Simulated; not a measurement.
Start of a relaxation of WS2 on BP-ML (WS2 trigonal-prismatic (1H); BP-ML is planar boron phosphide; facing atoms over hollows or bridges; BP-ML a predicted or substrate-bound sheet, here free; layers strained to one cell):

```
CELL_PARAMETERS angstrom
      3.20577     0.00000     0.00000
     -1.60289     2.77628     0.00000
      0.00000     0.00000    24.49000
ATOMIC_POSITIONS crystal
  B  0.33333 0.66667 0.36750
  P  0.66667 0.33333 0.36750
  S  0.00000 0.00000 0.50429
  W  0.66667 0.33333 0.56840
  S  0.00000 0.00000 0.63250
```

Computed with PBE+D3(BJ) (plane waves to 420 eV, PAW). No spin–orbit coupling. Its k-point mesh 12×12×1, Fermi–Dirac width 0.01 eV. A dipole correction is on.

Held fixed: the whole cell; free forces relaxed under 0.012 eV/Å.

What does it relax into, and how much energy is released?

The energy falls by 0.007 eV, and the end has space group P3m1, which the start had and the run cannot lower; the largest move of an atom within the cell is 0.098 Å (P2).

```
CELL_PARAMETERS angstrom
      3.20577     0.00000     0.00000
     -1.60289     2.77628     0.00000
      0.00000     0.00000    24.49000
ATOMIC_POSITIONS crystal
  B  0.33333 0.66667 0.37115
  P  0.66667 0.33333 0.37151
  S  0.00000 0.00000 0.50217
  W  0.66667 0.33333 0.56584
  S  0.00000 0.00000 0.62952
```
